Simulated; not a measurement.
Starting structure for a constructed model of the (100) surface of fcc Al, a pseudomorphic layer of Os in the host's stacking (bottom of the slab: a bare face, its two planes held).

```yaml
crystal:
  lattice:
    - [2.85810, 0.00000, 0.00000]
    - [0.00000, 2.85810, 0.00000]
    - [0.00000, 0.00000, 28.00000]
  atoms:
    - { symbol: Al, position: [0.50000, 0.50000, 0.28573] }
    - { symbol: Al, position: [0.00000, 0.00000, 0.35791] }
    - { symbol: Al, position: [0.50000, 0.50000, 0.43008] }
    - { symbol: Al, position: [0.00000, 0.00000, 0.50226] }
    - { symbol: Al, position: [0.50000, 0.50000, 0.57444] }
    - { symbol: Al, position: [0.00000, 0.00000, 0.64662] }
    - { symbol: Os, position: [0.50000, 0.50000, 0.71427] }
```

Computed with PBE (plane waves to 420 eV, PAW).

Slab: 7 atoms, 12.0 Å thick at the start; k 13x13x1, smearing 0.1 eV, dipole-corrected; 2 atoms held, the rest relaxed; symmetry of the start imposed; no spin, no spin-orbit, no U. Held atoms (counted from 1): 1, 2.

Task: Which atoms move most when this structure relaxes, how far, and what energy is gained?

Result: the energy falls by 0.28 eV. It is one candidate, not shown to be the stable structure of the face. Moves over a fifth of the largest (Å, atoms counted from 1):

| atom | Δx | Δy | Δz |
|---|---|---|---|
| Os7 | 0.00 | 0.00 | -0.20 |
| Al6 | 0.00 | 0.00 | 0.12 |
| Al4 | 0.00 | 0.00 | -0.05 |

Path of the relaxation:

| step | E − E_final (eV) | largest force component (eV/Å) |
|---|---|---|
| 1 | 0.284 | 1.626 |
| 2 | 0.003 | 0.173 |
| 3 | 0.000 | 0.015 |
| 4 | 0.000 | 0.014 |
